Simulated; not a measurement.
## Effective masses and thermopower of BAs (Imm2)

Data:

```yaml
crystal:
  lattice:
    - [0.01309, 2.39651, 2.37744]
    - [2.39651, 0.01309, 2.37744]
    - [2.40960, 2.40960, 0.00000]
  atoms:
    - { symbol: B, position: [0.00050, 0.00050, 0.99950] }
    - { symbol: As, position: [0.24950, 0.24950, 0.25050] }
```

All values below come from PBE with spin-orbit coupling, rigid bands (plane waves, PAW). Condition of this run: uniaxial stress along [110] of -3.2 GPa (compression positive) (the target of the relaxation). Cell: cell and atoms relaxed with PBEsol, then loaded as said.

```json
{
  "band_gap": "1.01 eV",
  "electron conductivity mass (300 K, dilute)": "0.23 (x), 0.23 (y), 1.09 (z) mₑ",
  "hole conductivity mass (300 K, dilute)": "0.35 (x), 0.35 (y), 0.37 (z) mₑ",
  "effective density of states N_c (300 K)": "1.3e19 cm⁻³",
  "effective density of states N_v (300 K)": "5.6e18 cm⁻³",
  "density_of_states_mass_electrons": "0.64 mₑ",
  "density_of_states_mass_holes": "0.37 mₑ",
  "Seebeck coefficient, n-type 1e19 cm⁻³, 300 K": "-260 μV/K",
  "best n-type power factor at 300 K for τ = 10 fs (best axis; densities from 1e16 to 1e21 cm⁻³ tried, whether or not they can be reached)": "15.7 μW/(cm·K²) at 3e20 cm⁻³",
  "Seebeck coefficient, p-type 1e19 cm⁻³, 300 K": "229 μV/K",
  "best p-type power factor at 300 K for τ = 10 fs (best axis; densities from 1e16 to 1e21 cm⁻³ tried, whether or not they can be reached)": "8.4 μW/(cm·K²) at 3e20 cm⁻³"
}
```

Rigid bands; masses and Seebeck coefficients take one relaxation time τ for all states and one kind of carrier; polarons and phonon drag are left out. Geometry: cell and atoms relaxed with PBEsol.
